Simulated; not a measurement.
# Li interstitial in rutile GeO2

Level of theory: PBE, PAW (plane waves to 420 eV). Cell: 72 sites, 2×2×3; final energies on a 2×2×2 shifted mesh. Site at the start: void with 4O nearest, no. 1. Finite-size correction: monopole term and site-potential alignment. Dielectric constants: PBE linear response of the host. These values are not converged in cell size to better than tenths of an eV.  Spin–orbit coupling is left out. Each state is the lowest found from its start.

The name describes the start; the neighbours show where the added atom ended.

```
charge         moment (μB)  largest move off a lattice site (Å)  neighbours of the added atom at the end (Å)  image correction with alignment (eV)
------  ------------------  -----------------------------------  -------------------------------------------  ------------------------------------
+1      not spin-polarised                                 0.15               O 1.80, O 1.80, O 1.81, O 1.81                                  0.23
0*                quenched                                 0.14               O 1.80, O 1.80, O 1.80, O 1.80                                     –
```

* At this level the carrier isn't localised at the defect: at charge 0 electrons occupy the conduction band. Such a state is shallow or no state of the defect, and this cell gives it no level.

Starting moments that weren't kept: charge 0 began with 1 μB and ended with 0.0.

No other site or start that was run ended lower by more than 0.1 eV.

Flagged in the runs: a host whose relaxation on this sampling wasn't shown to rest, a strain field that reaches the edge of the cell.
